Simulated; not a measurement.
The parent structure is Ir in the fcc (Cu type) structure (space group Fm-3m, No. 225; a = 3.8716 Å; relaxed with 0.1 eV smearing). Axes: x, y, z lie along the cube axes.

All numbers come from DFT with PBE, PAW potentials and a 420 eV plane-wave cutoff, no spin-orbit coupling.

Strains are applied to the cell and any free atomic positions relax; under biaxial strain the out-of-plane vector relaxes too.

One change was made to it. Results:

| quantity | base | after |
|---|---|---|
| shortest interatomic distance | 2.738 Å | 2.723 Å |
| energy relative to the base (free energy F) | 0 meV/atom | +1.3 meV/atom |

Question: Name the change that was made.
A. uniaxial strain ε_zz = +3.14 %
B. biaxial strain −0.74 %, plane normal [001], relaxed out of plane
C. isotropic strain +3.37 %
D. tensor shear ε_xz = +0.53 %

Answer: D, tensor shear ε_xz = +0.53 %. For comparison, the energy relative to the base in the other runs: uniaxial strain ε_zz = +3.14 % gives +24 meV/atom; isotropic strain +3.37 % gives +140 meV/atom; biaxial strain −0.74 %, plane normal [001], relaxed out of plane gives +3.2 meV/atom.

No phonon test of stability was made. The final runs are not spin-polarised.
